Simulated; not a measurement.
# Pd: uniaxial strain ε_zz = −1.50 %

Take Pd in the fcc (Cu type) structure (space group Fm-3m, No. 225; a = 3.945 Å; relaxed with 0.1 eV smearing) as the base. Axes: x, y, z lie along the cube axes.

One thing is altered: uniaxial strain ε_zz = −1.50 %, all other strain components held at zero, atoms relaxed at fixed cell.

All numbers come from PBE, no SOC. Γ-centred 29×29×29 mesh, Fermi–Dirac width 0.1 eV.

```csv
quantity,base,changed,shift
volume per atom,15.35 Å³,15.12 Å³,-0.23 Å³
space group,Fm-3m (No. 225),I4/mmm (No. 139),–
shortest interatomic distance,2.790 Å,2.769 Å,-0.021 Å
energy relative to the base (free energy F),0 meV/atom,+2.2 meV/atom,+2.2 meV/atom
"pressure (mean of the normal stresses, compression positive)",0.0 GPa,2.6 GPa,+2.6 GPa
band gap,zero,zero,–
"stress (xx, yy, zz, yz, xz, xy; compression positive)",–,"(2.4, 2.4, 3.2, 0.0, 0.0, 0.0) GPa",–
```

Final structure:

```
Pd
1.0
    0.00000     1.97275     1.94315
    1.97275     0.00000     1.94315
    1.97275     1.97275     0.00000
Pd
1
Direct
  0.00000   0.00000   0.00000
```

Cost of the whole job for the changed cell (relaxation, final SCF and bands): very roughly 50 core-seconds.

Whether these cells are dynamically stable was not tested. The final runs are not spin-polarised.
